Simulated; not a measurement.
A self-consistent single point of BaSbPt (P3m1, 3 atoms in the cell) with the unnamed code.

Level of theory: LDA (PW92), default PAW files made with PBE (plane waves; the unnamed code).

The change in words: lattice scaled by 0.98; basis.ecutwfc: 420 eV → 210 eV. Reference geometry:
```
BaSbPt
1.0
    4.59084     0.00000     0.00000
   -2.29542     3.97578     0.00000
    0.00000     0.00000     5.01134
Ba Sb Pt
1 1 1
Cartesian
  0.00000   0.00000   0.05000
  2.29542   1.32526   2.50567
  0.00000   2.65052   2.50567
```

Reference input (self-consistent single point, DFT, LDA (PW92), plane waves, default PAW files made with PBE): basis.ecutwfc = 420 eV; kpoints.mp_grid.grid = 8 8 7; hamiltonian.xc = lda; hamiltonian.pseudopotentials = {kind: paw} (the program's default PAW files); scf.occupations.method = gaussian; scf.occupations.width = 0.1 eV. This run's input differs from it in these lines:

Unnamed-code input:
```diff
@@ -2,11 +2,11 @@
   lattice:
-    - [4.59084000, 0.00000000, 0.00000000]
-    - [-2.29542000, 3.97578400, 0.00000000]
-    - [0.00000000, 0.00000000, 5.01134200]
+    - [4.49902300, 0.00000000, 0.00000000]
+    - [-2.24951200, 3.89626800, 0.00000000]
+    - [0.00000000, 0.00000000, 4.91111500]
   atoms:
-    - { symbol: Ba, position_ang: [0.00000000, 0.00000000, 0.04999816] }
-    - { symbol: Sb, position_ang: [2.29542230, 1.32526001, 2.50567100] }
-    - { symbol: Pt, position_ang: [-0.00000230, 2.65052399, 2.50567100] }
+    - { symbol: Ba, position_ang: [0.00000000, 0.00000000, 0.04899819] }
+    - { symbol: Sb, position_ang: [2.24951358, 1.29875470, 2.45555750] }
+    - { symbol: Pt, position_ang: [-0.00000258, 2.59751330, 2.45555750] }
 basis:
-  ecutwfc: 420.0
+  ecutwfc: 210.0
 kpoints:
```

Output (repeated stretches shortened):

```
SCF iter   1: F=—  HF=-24350.023521 eV  |F-HF|=—  |Δ(HF+E_count)|=         —  Δρ=6.59e-2  dr2=2.08e0  ethr=1.77e-3  ⟨swp⟩=5.9  Hψ=6279  notcnv=0
all-band conjugate gradients solve this SCF's bands
preconditioner: auto → Kerker (q_TF=auto, 2.430 Å⁻¹)
SCF iter   2: F=—  HF=-24349.189273 eV  |F-HF|=—  |Δ(HF+E_count)|=   8.34e-1  Δρ=2.79e-2  dr2=2.29e-1  ethr=1.77e-3  ⟨swp⟩=2.0  Hψ=3224  notcnv=0  defer=20
   [... lines left out ...]
SCF iter   5: F=—  HF=-24349.059296 eV  |F-HF|=—  |Δ(HF+E_count)|=   2.23e-4  Δρ=2.67e-4  dr2=2.04e-4  ethr=2.69e-6  ⟨swp⟩=2.1  Hψ=1808  notcnv=0  defer=20
SCF iter   6: F=—  HF=-24349.059238 eV  |F-HF|=—  |Δ(HF+E_count)|=   5.77e-5  Δρ=7.62e-5  dr2=1.18e-5  ethr=4.75e-7  ⟨swp⟩=2.0  Hψ=1836  notcnv=0  defer=20
SCF iter   7: F=—  HF=-24349.059235 eV  |F-HF|=—  |Δ(HF+E_count)|=   3.17e-6  Δρ=1.69e-5  dr2=5.01e-7  ethr=2.73e-8  ⟨swp⟩=2.0  Hψ=1976  notcnv=0  defer=20
SCF iter   8: F=-24349.059235 eV  HF=-24349.059235 eV  |F-HF|=1.02e-8  |Δ(HF+E_count)|=   8.26e-8  Δρ=4.29e-6  dr2=2.51e-8  ethr=2.33e-10  ⟨swp⟩=6.2  Hψ=5779  notcnv=0
SCF 1 converged in 8 iterations: F = -24349.059235 eV  dr2 = 2.51e-8
Free energy (F): -24349.059235 eV
Internal energy: -24349.047990 eV  (E = F + TS)
E sigma→0 (E₀):  -24349.053612 eV
Entropy (-TS):   -0.011245 eV (-3.748 meV/atom)
Fermi energy:    11.280386 eV
--- Forces (eV/Å), atoms counted from 1 ---
  atom   1  Ba    -0.00000000    -0.00000000    -0.04465619
  atom   2  Sb     0.00000000     0.00000000     0.02322711
  atom   3  Pt    -0.00000000    -0.00000000     0.02139447
--- Stress (GPa, compression-positive) ---
       -4.706076       0.000000      -0.000000
        0.000000      -4.706076      -0.000000
       -0.000000      -0.000000      -2.284537
  P = ⅓ Tr σ = -3.8989 GPa (-38.989 kbar)
  The stress holds the Pulay correction. Without it, at fixed plane waves, as pw.x and ABINIT print it: P = -146.8683 GPa
```

The run converged in 8 iterations. Against the reference run the free energy goes up by 4.69 eV/atom, the pressure goes from -4.87 to -3.90 GPa and the largest force goes from 0.118 to 0.045 eV/Å.

The starting cell comes from a database of computed structures (which also holds hypothetical and non-ambient phases and stackings), without a prior relaxation at this level. Its lattice was rescaled by up to half a per cent. One atom was moved a little off its site on purpose. For this run, on top of that: lattice scaled by 0.98. Spin polarisation is off. The unnamed code's pressure includes its estimate of the finite-basis (Pulay) stress. Without the estimate this run gives -146.87 GPa. The cutoff lies below the one recommended for these files: the rise in energy comes almost wholly from the too small basis, not from the compression, and the pressure and forces of this run are not converged with the cutoff.
